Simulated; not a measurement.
Given:

```xyz
6
Lattice="-1.9602 1.9602 4.8504 1.9602 -1.9602 4.8504 1.8386 1.8386 -4.8504" Properties=species:S:1:pos:R:3 pbc="T T T"
Ti     0.0000     0.0000     4.8504
Ti     1.8994    -0.0608     2.4252
O      0.0000     0.0000     2.8496
O      1.8994    -0.0608     0.4244
O      1.8994    -0.0608     4.4261
O      0.0000     0.0000     6.8513
```

No spin polarisation.

The values are results of PBE, no spin-orbit coupling, not measurements. k-mesh 12×12×12 (Γ-centred); smearing 0.05 eV (Fermi–Dirac).

Task: What is the computed pressure (mean of the normal stresses, compression positive)?

Result: 0.08 GPa.

Task: Estimate the smallest direct gap.

Result: 2.30 eV.

The cells carry an imposed strain or load. No phonon test of stability was made. All final runs are without spin polarisation. The cell was made from TiO$_{2}$ in the anatase structure (space group I4_1/amd, No. 141) by this change: tensor shear ε_xy = −3.20 %.
